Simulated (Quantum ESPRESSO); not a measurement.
# Refining one setting for S4Sc2Sr (P1, 28 atoms in the cell)

```
CELL_PARAMETERS angstrom
     11.63520     0.00000     0.00000
      0.00000     3.77990     0.00000
      0.00000     0.00000    13.65230
ATOMIC_POSITIONS crystal
  S  0.12406 0.24172 0.52750
  S  0.87240 0.76101 0.47196
  S  0.62525 0.25265 0.97499
  S  0.37230 0.75296 0.02575
  S  0.52674 0.24669 0.21349
  S  0.47532 0.74181 0.78829
  S  0.02683 0.25090 0.28754
  S  0.97561 0.75411 0.71337
  Sc 0.42010 0.24705 0.90120
  Sc 0.58266 0.75686 0.09890
  Sc 0.92004 0.24982 0.59894
  Sc 0.08166 0.74853 0.40126
  Sc 0.43920 0.24474 0.39220
  Sc 0.55869 0.74625 0.60734
  Sc 0.93972 0.24974 0.10980
  Sc 0.06085 0.74439 0.89085
  S  0.41094 0.25684 0.57034
  S  0.58610 0.75692 0.42706
  S  0.91307 0.25241 0.92724
  S  0.08575 0.74667 0.07158
  Sr 0.75966 0.24444 0.33625
  Sr 0.23855 0.75456 0.66614
  Sr 0.26391 0.24232 0.16564
  Sr 0.73733 0.75182 0.83340
  S  0.20764 0.25976 0.84187
  S  0.79590 0.74836 0.15849
  S  0.70361 0.24879 0.65775
  S  0.29611 0.74788 0.34087
```

Level of theory: LDA (PW92), PseudoDojo standard norm-conserving (LDA) pseudopotentials (plane waves; Quantum ESPRESSO).

The starting cell comes from a database of published, mostly measured structures (it also holds non-ambient and calculated ones), without a prior relaxation at this level. Its atoms were displaced at random from the sites of space group no. 62. In the base run, with a pressure of about -4 GPa the cell is away from its equilibrium volume at this level. The shifted mesh does not hold Γ, so a gap read on it misses any band edge there.

Held fixed: ecutwfc = 80 Ry; occupations = smearing; smearing = fermi-dirac; degauss = 0.0073499 Ry; potentials = {S: S.upf, Sc: Sc.upf, Sr: Sr.upf}; conv_thr = 1e-11 Ry.

One setting was refined from run 1 to run 5; energies are per atom, relative to the last run.

```tsv
run	ΔF (meV/atom)	pressure (GPa)	largest force (eV/Å)	gap on the mesh (eV)	k-points	plane waves
1	-533.1	-8.38	1.860	2.804	1	49000
2	-57.6	-4.64	0.618	2.614	1	48964
3	-11.6	-4.16	0.606	2.296	2	49000
4	-5.5	-4.09	0.613	2.236	2	48976
5	0.00	-4.03	0.613	1.991	4	48992
```

Q: The k-point count shows that the mesh was refined. Which shifted meshes could runs 1 to 5 have used, given the cell's shape and the counts in the table?

A: One answer among several that fit: K_POINTS, over automatic 1 1 1 1 1 1, automatic 1 2 1 1 1 1, automatic 1 3 1 1 1 1, automatic 1 4 1 1 1 1, automatic 2 4 1 1 1 1.
